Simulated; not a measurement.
H on the unreconstructed (001) surface of TiAl3 (top plane 2 Al), one in a 2x2 cell: adsorption energies (eV for each) against ½ H2(g) (plane waves, PAW). Structures relaxed with PBE; the other functionals are single points on them, with slab and gas at the same level. No dispersion, zero-point or thermal terms. The k-mesh is 4x4x1, with 0.1 eV Fermi-Dirac smearing and energies extrapolated to zero smearing.

```csv
site,PBE,RPBE,r2SCAN
top Al,0.02,0.08,-0.02
bridge Al-Al (span 2.7 Å),0.03,0.12,0.02
```

RPBE moves the energies by 0.07 eV on average against PBE and r2SCAN by -0.03 eV. In PBE the two sites lie within 0.02 eV, too close to rank: their order flips if the electronic free energies at this smearing are taken instead.

The program is an electronic-structure code.
